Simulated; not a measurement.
Mo (bcc), {100} plane, cut in the gap of 1.58 Å, slip along <100>. One fault in a tilted periodic cell of 10 layers (15.805 Å high, held); atoms relax along the normal alone, which with the held height raises the peaks somewhat. Slip vector 3.161 Å long. k-points: Γ-centred 13×13×3 mesh; occupations: Fermi-Dirac, 0.10 eV; spin polarisation not allowed. Scalar-relativistic, no spin-orbit coupling.

Task: Give the shape of the fault-energy line (peak, inner minima, steepest slope) at the level the program with PBE.

Result: 
- highest fault energy on the line = 2890 mJ/m² at 0.50 of the slip
- inner minima (faults that can rest on this line) = none on the points computed
- steepest rise (ideal shear stress of rigid slip, from neighbouring points) = 28 GPa
- pressure of the held cell at the peak = 5.26 GPa
(fraction of slip, γ (mJ/m²)): (0.000, 0); (0.083, 196); (0.167, 735); (0.250, 1474); (0.333, 2192); (0.417, 2703); (0.500, 2890); (0.583, 2705); (0.667, 2193); (0.750, 1472); (0.833, 730); (0.917, 188)
